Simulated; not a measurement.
TiSe2 (1×1) on WTe2 (1×1), started at antiparallel, shifted by (1/3,2/3) (WTe2 trigonal-prismatic (1H), a metastable form; TiSe2 octahedral (1T); facing Se atop Te, which symmetry holds and which is mostly a maximum against sliding; layers strained to one cell)

Computed with PBE+D3(BJ) (plane waves to 420 eV, PAW). No spin–orbit coupling; the runs are not spin-polarised; with elements this heavy it can move edges by tenths of an eV. Its k-point mesh 15×15×1, Fermi–Dirac width 0.05 eV. A dipole correction is on.

| Quantity | Result |
|---|---|
| gap between facing atomic planes | 3.66 Å |
| step of the vacuum level across the stack (top less bottom) | +0.71 eV |
| in-plane strain of TiSe2 against the same sheet relaxed alone | +0.8 % |
| interaction energy of the frozen layers | -23.5 meV/Å² |
| interaction energy without the D3 term at this geometry | +3.6 meV/Å² |
| work functions of the lower and upper faces | 4.63 and 5.33 eV |
| electron and hole barriers of WTe2, by shifting the isolated sheet's edges rigidly with the potential inside it | 1.17 and 0.02 eV |
| work function of the TiSe2 layer alone, frozen as in the stack, on the side that faces WTe2 | 5.29 eV |
| electron barrier by the Schottky–Mott rule, from the layers frozen as in the stack | 1.85 eV |

```
CELL_PARAMETERS angstrom
      3.51016     0.00000     0.00000
     -1.75508     3.03989     0.00000
      0.00000     0.00000    27.82000
ATOMIC_POSITIONS crystal
  Te 0.66667 0.33333 0.31266
  W  0.33333 0.66667 0.37820
  Te 0.66667 0.33333 0.44378
  Se 0.66667 0.33333 0.57551
  Ti 0.33333 0.66667 0.63096
  Se 0.00000 0.00000 0.68693
```
